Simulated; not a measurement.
Starting geometry of a relaxation of a model of amorphous Si20P2O45, as a machine-learned potential (CHGNet) left it. It is a model cell: composition and starting density were chosen by hand, and all elements were melted together.

```yaml
crystal:
  lattice:
    - [9.77875, 0.00000, 0.00000]
    - [0.00000, 9.77875, 0.00000]
    - [0.00000, 0.00000, 9.77875]
  atoms:
    - { symbol: Si, position: [0.15022, 0.83276, 0.52958] }
    - { symbol: Si, position: [0.84802, 0.74893, 0.22592] }
    - { symbol: Si, position: [0.35935, 0.57143, 0.19467] }
    - { symbol: Si, position: [0.86084, 0.22816, 0.43847] }
    - { symbol: Si, position: [0.65763, 0.11962, 0.82899] }
    - { symbol: Si, position: [0.83237, 0.35865, 0.73922] }
    - { symbol: Si, position: [0.57117, 0.17064, 0.34551] }
    - { symbol: Si, position: [0.56665, 0.89627, 0.51751] }
    - { symbol: Si, position: [0.49636, 0.24067, 0.61120] }
    - { symbol: Si, position: [0.47481, 0.08049, 0.06645] }
    - { symbol: Si, position: [0.60179, 0.62353, 0.37648] }
    - { symbol: Si, position: [0.21321, 0.15035, 0.53181] }
    - { symbol: Si, position: [0.10330, 0.23972, 0.25004] }
    - { symbol: Si, position: [0.38417, 0.76029, 0.71642] }
    - { symbol: Si, position: [0.59859, 0.51946, 0.67348] }
    - { symbol: Si, position: [0.21664, 0.43225, 0.00533] }
    - { symbol: Si, position: [0.14994, 0.03084, 0.03265] }
    - { symbol: Si, position: [0.23336, 0.74071, 0.99473] }
    - { symbol: Si, position: [0.87253, 0.91661, 0.49770] }
    - { symbol: Si, position: [0.10368, 0.25349, 0.80334] }
    - { symbol: P, position: [0.09109, 0.62517, 0.34071] }
    - { symbol: P, position: [0.67603, 0.86094, 0.99229] }
    - { symbol: O, position: [0.09055, 0.11413, 0.89854] }
    - { symbol: O, position: [0.77122, 0.23754, 0.83788] }
    - { symbol: O, position: [0.02264, 0.56136, 0.45796] }
    - { symbol: O, position: [0.15490, 0.77147, 0.37198] }
    - { symbol: O, position: [0.72584, 0.88359, 0.56771] }
    - { symbol: O, position: [0.73048, 0.64269, 0.27256] }
    - { symbol: O, position: [0.13152, 0.34554, 0.12274] }
    - { symbol: O, position: [0.10234, 0.20977, 0.64200] }
    - { symbol: O, position: [0.52870, 0.15335, 0.92780] }
    - { symbol: O, position: [0.64447, 0.54384, 0.51449] }
    - { symbol: O, position: [0.48476, 0.63033, 0.71547] }
    - { symbol: O, position: [0.48763, 0.54134, 0.29061] }
    - { symbol: O, position: [0.57249, 0.94226, 0.08933] }
    - { symbol: O, position: [0.08143, 0.09092, 0.17372] }
    - { symbol: O, position: [0.99209, 0.83808, 0.58351] }
    - { symbol: O, position: [0.73230, 0.20191, 0.33550] }
    - { symbol: O, position: [0.86875, 0.86759, 0.33852] }
    - { symbol: O, position: [0.51221, 0.28334, 0.45116] }
    - { symbol: O, position: [0.99207, 0.65927, 0.21314] }
    - { symbol: O, position: [0.21391, 0.22113, 0.37855] }
    - { symbol: O, position: [0.96902, 0.29316, 0.33119] }
    - { symbol: O, position: [0.24695, 0.73682, 0.62292] }
    - { symbol: O, position: [0.62009, 0.73684, 0.93055] }
    - { symbol: O, position: [0.80731, 0.83265, 0.08451] }
    - { symbol: O, position: [0.53073, 0.76737, 0.41826] }
    - { symbol: O, position: [0.21692, 0.54265, 0.28484] }
    - { symbol: O, position: [0.98348, 0.37079, 0.80635] }
    - { symbol: O, position: [0.33674, 0.72289, 0.12756] }
    - { symbol: O, position: [0.31510, 0.04860, 0.04872] }
    - { symbol: O, position: [0.53875, 0.02287, 0.41445] }
    - { symbol: O, position: [0.83041, 0.31881, 0.57538] }
    - { symbol: O, position: [0.49965, 0.17884, 0.19711] }
    - { symbol: O, position: [0.46804, 0.88932, 0.65167] }
    - { symbol: O, position: [0.72586, 0.97403, 0.88461] }
    - { symbol: O, position: [0.23243, 0.34012, 0.86746] }
    - { symbol: O, position: [0.60540, 0.12488, 0.66937] }
    - { symbol: O, position: [0.74358, 0.49964, 0.75600] }
    - { symbol: O, position: [0.51449, 0.37749, 0.69962] }
    - { symbol: O, position: [0.12283, 0.86540, 0.02020] }
    - { symbol: O, position: [0.20325, 0.98710, 0.50925] }
    - { symbol: O, position: [0.90793, 0.07791, 0.49394] }
    - { symbol: O, position: [0.32754, 0.79113, 0.86806] }
    - { symbol: O, position: [0.16016, 0.58939, 0.97032] }
    - { symbol: O, position: [0.34834, 0.17405, 0.62433] }
    - { symbol: O, position: [0.36703, 0.45690, 0.07350] }
```

Computed with PBE, scalar-relativistic without spin-orbit coupling (plane waves to 420 eV, PAW). Sampling: the zone centre alone; Fermi-Dirac width 0.02 eV; no spin polarisation. The cell may change its volume, not its shape.

Neighbours within Si-Si 2.60 Å, Si-P 2.55 Å, Si-O 1.90 Å, P-P 2.50 Å, P-O 2.08 Å, O-O 1.58 Å count as bonded. Two cations that share two anions don't count as bonded, nor two that share one unless they lie closer than Si-Si 2.38 Å, Si-P 2.33 Å, P-P 2.29 Å.

What does the relaxation do?

The energy falls by 6 meV/atom in 11 steps, and the largest force component goes from 0.32 to 0.015 eV/Å. The run converged. The volume changes by +5.3 %, to 985.0 Å³ (the energy change holds a step of up to some meV/atom where a fresh plane-wave basis is taken at the new cell). Stress components of up to 2.3 GPa stay. Mean coordination at one set of cut-offs (metal atoms count anions alone where O, N, F or Cl are present): Si 4.00 to 4.00, P 4.00 to 4.00, O 1.96 to 1.96. A later run seeded with moments lost them.

Which 6 atoms move most, and how (Å, apart from the cell's own change and a common shift)?


| atom | dx | dy | dz |
|---|---|---|---|
| O31 | 0.17 | 0.12 | 0.17 |
| O54 | -0.03 | -0.16 | 0.12 |
| O64 | 0.04 | -0.19 | -0.05 |
| O38 | 0.01 | -0.20 | 0.01 |
| O61 | 0.14 | 0.08 | -0.12 |
| O34 | -0.11 | 0.16 | 0.02 |
